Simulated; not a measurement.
## Response to strain in Ru

The reference is Ru in the hcp (Mg type) structure (space group P6_3/mmc, No. 194; relaxed with 0.1 eV smearing).

```
Ru
1.0
    2.72191     0.00000     0.00000
   -1.36096     2.35725     0.00000
    0.00000     0.00000     4.29398
Ru
2
Cartesian
  1.36096   0.78575   3.22049
  0.00000   1.57150   1.07350
```

Cartesian axes are those of the cell as printed.

Strains are applied to the cell and any free atomic positions relax.

Level of theory: Kohn–Sham DFT with the PBE functional, run with PAW and 420 eV plane waves, no spin-orbit coupling.

Notes on the quantities. energy relative to the base: free energy F.

```json
[
 {"uniaxial strain ε_xx (%)": "-3", "energy relative to the base (meV/atom)": "24.0"},
 {"uniaxial strain ε_xx (%)": "-2.5", "energy relative to the base (meV/atom)": "16.4"},
 {"uniaxial strain ε_xx (%)": "-2", "energy relative to the base (meV/atom)": "10.3"},
 {"uniaxial strain ε_xx (%)": "-1.5", "energy relative to the base (meV/atom)": "?"},
 {"uniaxial strain ε_xx (%)": "-1", "energy relative to the base (meV/atom)": "2.5"},
 {"uniaxial strain ε_xx (%)": "-0.5", "energy relative to the base (meV/atom)": "0.6"},
 {"uniaxial strain ε_xx (%)": "0", "energy relative to the base (meV/atom)": "0.0"}
]
```

Task: Fit ΔE = Aε² + Bε³ (ε in %) to the rows shown and predict the withheld row.

Result: Least squares on the printed values gives A = 2.40 and B = -0.089 meV/atom (largest residual 0.0 meV/atom); this predicts 5.7 meV/atom, and the run gives 5.7 meV/atom, in agreement.

No phonon test of stability was made. All final runs are without spin polarisation.
